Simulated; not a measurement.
The reference is BAs in the zinc blende structure (space group F-43m, No. 216; a = 4.809 Å). Axes: x, y, z lie along the cube axes.

Structures relaxed with Kohn–Sham DFT with the PBE functional, run with PAW and 420 eV plane waves, spin-orbit coupling left out.

Base:

Simulated powder pattern, Cu Kα1, λ = 1.54056 Å (kinematic, ideal powder, no thermal factors, no anomalous dispersion; the 10 strongest lines at most, above 2 %, up to 2θ = 90°):

```
2θ (°)  I/Imax (%)    hkl
------  ----------  -----
32.21          100  (111)
37.37           40  (200)
53.87           40  (220)
64.17           40  (311)
67.40          9.6  (222)
79.68          6.3  (400)
88.56           17  (331)
```

After one change:

Simulated powder pattern, Cu Kα1, λ = 1.54056 Å (kinematic, ideal powder, no thermal factors, no anomalous dispersion; the 10 strongest lines at most, above 2 %, up to 2θ = 90°):

```json
[
 {"2θ (°)": "31.89", "I/Imax (%)": "100"},
 {"2θ (°)": "36.24", "I/Imax (%)": "14"},
 {"2θ (°)": "37.37", "I/Imax (%)": "26"},
 {"2θ (°)": "53.03", "I/Imax (%)": "27"},
 {"2θ (°)": "53.87", "I/Imax (%)": "13"},
 {"2θ (°)": "62.47", "I/Imax (%)": "14"},
 {"2θ (°)": "63.99", "I/Imax (%)": "26"},
 {"2θ (°)": "66.66", "I/Imax (%)": "9.6"},
 {"2θ (°)": "87.04", "I/Imax (%)": "11"},
 {"2θ (°)": "88.39", "I/Imax (%)": "5.5"}
]
```

What was done to the base?
A) uniaxial strain ε_zz = +2.50 %
B) uniaxial strain ε_zz = +3.00 %
C) uniaxial strain ε_zz = +2.00 %
D) uniaxial strain ε_zz = −0.50 %

B, uniaxial strain ε_zz = +3.00 %. Its volume per atom is 14.32 Å³ against 13.90 Å³, and its space group is I-4m2 (No. 119).

No phonon test of stability was made.
